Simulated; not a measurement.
Step 2 of the relaxation of Ir vacancy + Ir vacancy in fcc Ir, charge 0: positions (Å) and forces (eV/Å). The numbers are results of PBE, PAW (plane waves to 420 eV), not measurements. 6×6×6 shifted k-points, no spin polarisation. The relaxation began from host sites. No random moves were made, so the site's symmetry is held.

```
30
Lattice="7.7420 0.0000 0.0000 0.0000 7.7420 0.0000 0.0000 0.0000 7.7420" Properties=species:S:1:pos:R:3:forces:R:3 pbc="T T T"
Ir     1.9581    -0.0031     1.9386   -0.0306   -0.0383    0.0383
Ir     1.9581     1.9386    -0.0031   -0.0306    0.0383   -0.0383
Ir     0.0000     0.0122     3.8562    0.0000   -0.0885    0.0725
Ir     0.0000     1.9233     5.8212    0.0000    0.0885   -0.0725
Ir     1.9105     0.0005     5.8189    0.1596   -0.0180   -0.0199
Ir     1.9105     1.9350     3.8586    0.1596    0.0180    0.0199
Ir     0.0000     3.8562     0.0122    0.0000    0.0725   -0.0885
Ir     0.0000     5.8212     1.9233    0.0000   -0.0725    0.0885
Ir     1.9105     3.8586     1.9350    0.1596    0.0199    0.0180
Ir     1.9105     5.8189     0.0005    0.1596   -0.0199   -0.0180
Ir     0.0000     3.8501     3.8501    0.0000    0.1003    0.1003
Ir     0.0000     5.8274     5.8274    0.0000   -0.1003   -0.1003
Ir     1.9192     3.8728     5.8047    0.1998    0.0003   -0.0003
Ir     1.9192     5.8047     3.8728    0.1998   -0.0003    0.0003
Ir     3.8710    -0.0026    -0.0026    0.0000   -0.0372   -0.0372
Ir     3.8710     1.9381     1.9381    0.0000    0.0372    0.0372
Ir     5.7839    -0.0031     1.9386    0.0306   -0.0383    0.0383
Ir     5.7839     1.9386    -0.0031    0.0306    0.0383   -0.0383
Ir     3.8710     0.0010     3.8794    0.0000   -0.0228    0.0217
Ir     3.8710     1.9345     5.7981    0.0000    0.0228   -0.0217
Ir     5.8315     0.0005     5.8189   -0.1596   -0.0180   -0.0199
Ir     5.8315     1.9350     3.8586   -0.1596    0.0180    0.0199
Ir     3.8710     3.8794     0.0010    0.0000    0.0217   -0.0228
Ir     3.8710     5.7981     1.9345    0.0000   -0.0217    0.0228
Ir     5.8315     3.8586     1.9350   -0.1596    0.0199    0.0180
Ir     5.8315     5.8189     0.0005   -0.1596   -0.0199   -0.0180
Ir     3.8710     3.8717     3.8717    0.0000    0.0326    0.0326
Ir     3.8710     5.8058     5.8058    0.0000   -0.0326   -0.0326
Ir     5.8227     3.8728     5.8047   -0.1998    0.0003   -0.0003
Ir     5.8227     5.8047     3.8728   -0.1998   -0.0003    0.0003
```

The cell's energy here lies 0.016 eV above the relaxed end, reached after 4 steps.
